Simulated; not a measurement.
Pressure series in FeB4

Base system: FeB4 (space group Pnnm, No. 58; a = 4.465 Å, b = 5.261 Å, c = 2.989 Å).

Cell and atoms are relaxed at each pressure.

All numbers come from PBEsol, spin-orbit coupling left out.

Notes on the quantities. enthalpy: H = E + PV relative to the base's energy.

```tsv
change	shortest interatomic distance	enthalpy
base	1.699 Å	–
P = −2 GPa	1.701 Å	-0.09 eV/atom
P = −1 GPa	1.700 Å	-0.04 eV/atom
P = 0.3 GPa	1.698 Å	+0.01 eV/atom
P = 0.7 GPa	1.698 Å	___
P = 1.5 GPa	1.697 Å	+0.07 eV/atom
P = 3 GPa	1.695 Å	+0.13 eV/atom
P = 5 GPa	1.693 Å	+0.22 eV/atom
P = 7.5 GPa	1.690 Å	+0.32 eV/atom
P = 10 GPa	1.687 Å	+0.43 eV/atom
```

Q: Fill in the withheld entries from the trend.

A: 
- P = 0.7 GPa, enthalpy: +0.03 eV/atom

The k-mesh was thinned below the usual density for a cell of low symmetry. Relaxations keep the symmetry of their start, so a distortion to a lower symmetry or another phase is not found. Starting moments died away in a run here; a magnetic solution may still exist. Run without spin polarisation: FeB4.
